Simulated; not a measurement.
Fault energy of cubic Al on sliding a {111} slip plane along <112>

Cell of 9 layers at fixed height, atoms free along the normal alone. Materials are held in the type named, stable or not.

Computed with PBE (plane waves to 420 eV, PAW). No spin–orbit coupling.

```tsv
slide (a/6<112>)	γ (mJ/m²)
0.2	50
0.4	125
0.5	150
0.6	160
0.8	140
1.25	190
1.5	345
1.75	455
```
